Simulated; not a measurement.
ScF3 (Pm-3m), the program with PBEsol, rigid bands: band gap 6.26 eV, N_c = 4.92e20 cm⁻³ and N_v = 1.85e21 cm⁻³ at 300 K, conductivity masses of 1.67 mₑ (electrons) and 4.03 mₑ (holes). Take k_BT = 0.02585 eV.

Q: A film of it is 5 nm thick. Estimate the confinement energies in an infinite well.

A: ħ²π²/(2m t²) = 0.376 eV·nm²/(m/mₑ × t²) gives 9.01 meV for electrons and 3.73 meV for holes, so the gap would widen to about 6.27 eV. Finite barriers and nonparabolic bands lower this, and with several valleys or bands the heaviest mass along the normal sets the lowest level, not this average.

Q: Find the intrinsic carrier density and the intrinsic Fermi level.

A: n_i = √(N_c N_v) exp(−E_g/2k_BT) = 9.54e20 × exp(−121.07) = 2.5e-32 cm⁻³. The level lies (k_BT/2) ln(N_v/N_c) = 17 meV from mid-gap (positive towards the conduction band). Each 0.1 eV added to the gap lowers n_i by a factor of 6.9.

Q: What thermal injection velocity √(2k_BT/πm) limits a ballistic channel?

A: 4.16e6 cm/s for electrons and 2.68e6 cm/s for holes, a ratio of √(m_h/m_e) = 1.55, for dilute carriers.

Rigid, parabolic bands with the computed gap; masses take one relaxation time for all states. Spin-orbit coupling is left out; where it splits the top of the valence band, N_v and the p-type Seebeck coefficient come out somewhat high without it.

Formula and space group known from diffraction (Crystallography Open Database), not checked to be the room-temperature form: ScF3 (Pm-3m).
